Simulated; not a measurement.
Consider Si (space group I4_132, No. 214; a = 6.397 Å; a hypothetical phase, not in the database extracts checked; relaxed with 0.1 eV smearing). Axes: x, y, z lie along the cube axes.

Method: PBEsol, PAW, cutoff 420 eV, no spin-orbit coupling.

Base values:

| Item | Result |
|---|---|
| Shortest interatomic distance | 2.262 Å |

One thing is altered: uniaxial strain ε_zz = +1.28 %, all other strain components held at zero; the atoms relax in the strained cell.

### Question
How does this affect the energy relative to the base, stress and shortest interatomic distance?

### Answer
The energy (electronic free energy at 0.1 eV smearing) rises by 0.7 meV/atom; the stress (xx, yy, zz, yz, xz, xy; compression positive) comes out as (-0.6, -0.6, -0.5, 0.0, 0.0, 0.0) GPa; the shortest interatomic distance increases by 0.0086 Å to 2.270 Å.

The stress across the strained axis (-0.59 GPa) is larger in size than that along it (-0.53 GPa). This suggests C11 < C12, so the cubic phase is probably elastically unstable against a tetragonal distortion. Phonons were not computed.
